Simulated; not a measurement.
## WSe2: W vacancy, symmetric start

Take a 12-atom supercell of WSe2 in the 2H-MoS2 type structure (space group P6_3/mmc, No. 194; a = 3.2999 Å, c = 13.1513 Å; layered, stacked along the Cartesian z axis) at its relaxed geometry as the base.

Modification: a neutral W vacancy, symmetric start, atoms relaxed at fixed cell.

Method: Kohn–Sham DFT with the r2SCAN+rVV10 functional, run with PAW and 500 eV plane waves, no SOC. Settings: 4×7×2 k-points, 0.01 eV Fermi–Dirac smearing.

```tsv
quantity	base	changed	shift
pressure	0.0 GPa	-0.8 GPa	-0.8 GPa
energy gained by relaxation	–	0.20 eV	–
mean distance from the defect site to its nearest host atoms	2.53 Å	2.49 Å	-0.04 Å
```

The magnetic state is the one reached from the starting moments; the real material's order can differ, and small cells can't hold many antiferromagnetic ones. In so small a cell the defect repeats every few ångströms: this is an ordered compound, not a dilute defect. A case with no gap was solved on a k-mesh chosen for an insulator, which is coarse for it. The defect started on the symmetric site and kept its symmetry, so it may sit on a saddle. Seeded moments were not kept for W vacancy. The defect cell is spin-polarised and ends with a net moment of 0.0 μB, though small opposed moments remain (0.4 μB per cell in absolute value).
